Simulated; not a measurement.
Point defect Li_In in metastable zinc-blende InN

These are PBE, PAW (plane waves to 420 eV) values and carry that method's errors, among them that PBE leaves InN without a band gap. Set-up: 64-site cell; 2×2×2 shifted k-points; start: the In site; run without spin polarisation, so magnetic states were not tried; no spin–orbit coupling; energies good to tenths of an eV.

Neighbours after relaxation, in Å: of the Li atom: N 2.17, N 2.17, N 2.18, N 2.18.

```
charge         moment (μB)  largest move off a lattice site (Å)
------  ------------------  -----------------------------------
0       not spin-polarised                                 0.05
```
